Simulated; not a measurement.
This concerns the reaction energy. Reaction: B (R-3m) + As (R-3m) + 6 Si (diamond) → Si6BAs (I-42m). Negative: the products are lower in energy.

Si6BAs (I-42m), 64 atoms in the cell, the relaxed perfect crystal repeated, atoms not moved again; this is a structure built by hand that this text hasn't matched to a measured one, k-point mesh 2×2×2 on the run's own vectors.

B (R-3m), 12 atoms in the cell, k-point mesh 8×8×8 on the run's own vectors. Conventional cell: a = b = 4.8607 Å, c = 12.4614 Å, α = β = 90.00°, γ = 120.00°.

As (R-3m), 2 atoms in the cell, k-point mesh 12×12×12 on the run's own vectors. Conventional cell: a = 3.784 Å, b = 3.784 Å, c = 10.102 Å, α = 90.00°, β = 90.00°, γ = 120.00°.

Si (diamond, Fd-3m), 2 atoms in the cell, k-point mesh 10×10×10 on the run's own vectors. Conventional cell: a = 5.421 Å, b = 5.421 Å, c = 5.421 Å, α = 90.00°, β = 90.00°, γ = 90.00°.

Computed with an electronic-structure code (plane waves, PAW), its PAW set soft_1, cutoff 420 eV, 500 eV for r2SCAN. The structures are at rest with PBE+D3(BJ); other levels are single points on them. HSE06 runs on coarser k-point meshes, mended by the PBE difference between the two meshes. Neutral cells; Fermi-Dirac smearing of at most 0.05 eV in the solids, energies taken to zero width. The lattices are those relaxed with PBE+D3(BJ), so at other levels the solids can be strained, which adds to the spread. A dispersion term (D3(BJ), or D4 for r2SCAN) was computed beside these levels and is taken off wherever the name lacks it. No zero-point or thermal terms. The structures are the rest points that the relaxations reached, not proven lowest.

Q: Predict the value from r2SCAN.

A: -0.10 eV, for B (R-3m) + As (R-3m) + 6 Si (diamond) → Si6BAs (I-42m).

Q: What do the other levels give, and how wide is the spread?

A: 
| Method | value (eV) | less r2SCAN |
|---|---|---|
| PBE+D3(BJ) | -0.01 | 0.09 |
| r2SCAN+D4 | -0.13 | -0.03 |
| HSE06 | -0.09 | 0.01 |

The levels shown span 0.12 eV, from r2SCAN+D4 (-0.13) to PBE+D3(BJ) (-0.01).

The program is a first-principles code.
